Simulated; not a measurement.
Input:

```
CELL_PARAMETERS angstrom
      3.79114     0.00000     0.00000
      0.00000     3.79114     0.00000
      0.00000     0.00000     3.75755
ATOMIC_POSITIONS crystal
  La 0.50000 0.50000 0.50000
  Al 0.00000 0.00000 0.00000
  O  0.00000 0.50000 0.00000
  O  0.50000 0.00000 0.00000
  O  0.00000 0.00000 0.50000
```

Method: PBEsol with spin-orbit coupling, rigid bands (plane waves, PAW). Condition of this run: biaxial stress xx = yy = -2 GPa (compression positive) (the target of the relaxation). Geometry: cell and atoms relaxed with PBEsol, then loaded as said. The five-atom perovskite cell holds the octahedra untilted; unstrained LaAlO₃ at room temperature is rhombohedral, with tilted octahedra.

Question: Predict the hole conductivity mass (n e² τ/σ) at 300 K, by direction if it differs.

Answer: 1.97 (x), 1.97 (y), 0.99 (z) mₑ.

Question: What conductivity effective mass do dilute electrons have at 300 K?

Answer: 0.52 (x), 0.52 (y), 0.66 (z) mₑ.

Question: And the band gap?

Answer: 3.34 eV at this level; semilocal functionals usually fall short of the measured gap.

Rigid bands, one relaxation time for all states, no polarons.
